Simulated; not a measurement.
## TiSe2 (1×1) on CaF2-ML (1×1), started at parallel, shifted by (1/3,2/3) (TiSe2 octahedral (1T); facing atoms over hollows or bridges; CaF2-ML a predicted or substrate-bound sheet, here free; layers strained to one cell)

Level of theory: PBE+D3(BJ) (plane waves to 420 eV, PAW). Scalar-relativistic, without spin–orbit coupling; the runs are not spin-polarised. Its k-point mesh 15×15×1, Fermi–Dirac width 0.05 eV. A dipole correction is on.

The gap between facing atomic planes is 2.77 Å and the step of the vacuum level across the stack (top less bottom) is -0.21 eV. The in-plane strain of TiSe2 against the same sheet relaxed alone is +3.1 %, the interaction energy of the frozen layers is -18.2 meV/Å² and the interaction energy without the D3 term at this geometry is +2.0 meV/Å². The work functions of the lower and upper faces is 5.60 and 5.39 eV and the electron and hole barriers of CaF2-ML, by shifting the isolated sheet's edges rigidly with the potential inside it is 3.85 and 3.28 eV. The work function of the TiSe2 sheet alone, frozen as in the stack, is 5.38 eV on the side that faces CaF2-ML there. The electron barrier by the Schottky–Mott rule, from the layers frozen as in the stack is 3.74 eV.

```
CELL_PARAMETERS angstrom
      3.59184     0.00000     0.00000
     -1.79592     3.11062     0.00000
      0.00000     0.00000    26.10000
ATOMIC_POSITIONS crystal
  F  0.66667 0.33333 0.35155
  Ca 0.00000 0.00000 0.38842
  F  0.33333 0.66667 0.42478
  Se 0.00000 0.00000 0.53081
  Ti 0.33333 0.66667 0.58872
  Se 0.66667 0.33333 0.64677
```
